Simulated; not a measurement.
Stackings of BP-ML on ZnO-ML

Shifts are of the upper layer in fractions of its own cell; each row is held in its registry by symmetry or ends near it. The vacuum step is the top level less the bottom one. Sheets (BP-ML is planar boron phosphide; ZnO-ML and BP-ML a predicted or substrate-bound sheet, here free; layers strained to one cell).

Computed with PBE+D3(BJ) (plane waves to 420 eV, PAW). Spin–orbit coupling is left out; PBE gaps are too small against experiment. A dipole correction is on.

| registry and contact | space group | spacing (Å) | energy over the lowest (meV/Å²) | vacuum step (eV) | PBE gap (eV) |
|---|---|---|---|---|---|
| antiparallel, no shift; facing B atop O and P atop Zn | P3m1 | 3.30 | 2.6 | -0.33 | 0.77 |
| antiparallel, shifted by (1/3,2/3); facing P atop O | P3m1 | 3.50 | 5.3 | -0.03 | 0.80 |
| antiparallel, shifted by (2/3,1/3); facing B atop Zn | P3m1 | 3.21 | 1.0 | -0.32 | 0.56 |
| parallel, no shift; facing B atop Zn and P atop O | P3m1 | 3.50 | 5.5 | -0.16 | 0.70 |
| parallel, shifted by (1/3,2/3); facing B atop O | P3m1 | 3.32 | 3.3 | -0.01 | 1.03 |
| parallel, shifted by (2/3,1/3); facing P atop Zn | P3m1 | 3.17 | 0.0 | -0.53 | 0.52 |
